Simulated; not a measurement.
Consider MgSe in the rock salt structure (space group Fm-3m, No. 225; a = 5.5080 Å). Axes: x, y, z lie along the cube axes.

The values are results of PBE (plane waves to 420 eV, PAW, spin-orbit coupling left out), not measurements.

Strains are applied to the cell and any free atomic positions relax.

One change was made to it. Results:

| quantity | base | after |
|---|---|---|
| valence-band top at Γ (three highest levels, from the VBM) | 0.00, 0.00, 0.00 eV | 0.00, -0.11, -0.21 eV |
| smallest direct gap | 2.40 eV | 2.29 eV |
| energy relative to the base (free energy F) | 0 meV/atom | +1.4 meV/atom |

Problem. Which of these changes matches the shifts?
A) tensor shear ε_xy = +0.57 %
B) tensor shear ε_xy = +2.00 %
C) tensor shear ε_xy = +0.29 %
D) tensor shear ε_xy = +1.14 %

Solution. D, tensor shear ε_xy = +1.14 %. For comparison, the valence-band top at Γ in the other runs: tensor shear ε_xy = +0.29 % gives 0.00, -0.03, -0.05 eV; tensor shear ε_xy = +2.00 % gives 0.00, -0.20, -0.37 eV; tensor shear ε_xy = +0.57 % gives 0.00, -0.05, -0.11 eV.

Semilocal Kohn–Sham gaps tend to fall short of experiment. Stability against distortions was not tested.

The program is a quantum-chemistry and plane-wave code.
